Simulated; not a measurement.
Cell of (GaP)3/(GaAs)1 wurtzite (10-10) superlattice on GaAs (GaP and GaAs held in this type, which need not be the stable form), with its geometry taken from a PBE run:

```yaml
crystal:
  lattice:
    - [4.05029, 0.00000, 0.00000]
    - [0.00000, 6.67414, 0.00000]
    - [0.00000, 0.00000, 13.39239]
  atoms:
    - { symbol: Ga, position: [0.00000, 0.00621, 0.00031] }
    - { symbol: P, position: [0.00000, 0.37493, 0.00193] }
    - { symbol: Ga, position: [0.50000, 0.50436, 0.08080] }
    - { symbol: P, position: [0.50000, 0.87529, 0.07824] }
    - { symbol: Ga, position: [0.50000, 0.00369, 0.24522] }
    - { symbol: P, position: [0.50000, 0.37561, 0.24781] }
    - { symbol: Ga, position: [0.00000, 0.50369, 0.32712] }
    - { symbol: P, position: [0.00000, 0.87561, 0.32453] }
    - { symbol: Ga, position: [0.00000, 0.00436, 0.49154] }
    - { symbol: P, position: [0.00000, 0.37529, 0.49410] }
    - { symbol: Ga, position: [0.50000, 0.50621, 0.57202] }
    - { symbol: P, position: [0.50000, 0.87493, 0.57041] }
    - { symbol: Ga, position: [0.50000, 0.99338, 0.73883] }
    - { symbol: As, position: [0.50000, 0.37054, 0.74499] }
    - { symbol: Ga, position: [0.00000, 0.49338, 0.83350] }
    - { symbol: As, position: [0.00000, 0.87054, 0.82735] }
```

Calculation: r2SCAN (plane waves to 500 eV, PAW). Spin–orbit coupling is left out. Its k-point mesh 8×5×3, Fermi–Dirac width 0.01 eV.

### Question
Give the plane-averaged electrostatic potential energy of an electron along the normal (the smooth PAW potential), about its mean over the cell.

### Answer
```
z (Å)   V (eV)
------  ------
0.000    -3.06
0.134    -3.50
0.268    -3.85
0.402    -4.13
0.536    -4.25
0.670    -4.16
0.804    -3.90
0.937    -3.55
1.071    -3.11
1.205    -2.46
1.339    -1.53
1.473    -0.32
1.607     1.07
1.741     2.45
1.875     3.61
2.009     4.38
2.143     4.71
2.277     4.63
2.411     4.13
2.545     3.20
2.678     1.93
2.812     0.53
2.946    -0.80
3.080    -1.90
3.214    -2.71
3.348    -3.24
3.482    -3.60
3.616    -3.91
3.750    -4.12
3.884    -4.14
4.018    -3.97
4.152    -3.68
4.286    -3.33
4.419    -2.85
4.553    -2.12
4.687    -1.09
4.821     0.20
4.955     1.61
5.089     2.93
5.223     3.95
5.357     4.56
5.491     4.73
5.625     4.50
5.759     3.83
5.893     2.75
6.027     1.40
6.160     0.00
6.294    -1.27
6.428    -2.27
6.562    -2.98
6.696    -3.46
6.830    -3.82
6.964    -4.11
7.098    -4.25
7.232    -4.18
7.366    -3.92
7.500    -3.58
7.634    -3.18
7.768    -2.58
7.902    -1.70
8.035    -0.54
8.169     0.84
8.303     2.26
8.437     3.49
8.571     4.36
8.705     4.79
8.839     4.83
8.973     4.44
9.107     3.60
9.241     2.57
9.375     1.69
9.509     1.12
9.643     0.82
9.776     0.66
9.910     0.48
10.044    0.13
10.178   -0.50
10.312   -1.30
10.446   -1.93
10.580   -2.00
10.714   -1.48
10.848   -0.68
10.982    0.01
11.116    0.41
11.250    0.63
11.384    0.78
11.517    1.03
11.651    1.52
11.785    2.34
11.919    3.36
12.053    4.28
12.187    4.78
12.321    4.83
12.455    4.50
12.589    3.73
12.723    2.57
12.857    1.18
12.991   -0.23
13.125   -1.46
13.258   -2.40
```
